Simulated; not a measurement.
A hypothetical phase is included: elements placed on a structure type, which no database files for this compound.

By PBEsol, the system below comes out a metal.

Crystal: Ir (Fd-3m, diamond, hypothetical: real iridium is fcc, 2 atoms a cell, 21.2 Å³ an atom, -3 GPa at this level); planes in its conventional cell.

These are PBEsol (plane waves, PAW) values and carry that method's errors.

Ballistic conductance counts the channels of both spins, as a mean over 0.1 eV about the Fermi level; spin-orbit coupling is left out.

```
plane  area (Å²)  G/A (10¹⁵ S/m²)
-----  ---------  ---------------
(001)       15.3             0.99
(111)       13.2              [?]
(110)       21.6              [?]
```

What belongs in the gaps?


- (111), G/A (10¹⁵ S/m²): 1.1
- (110), G/A (10¹⁵ S/m²): 1.1
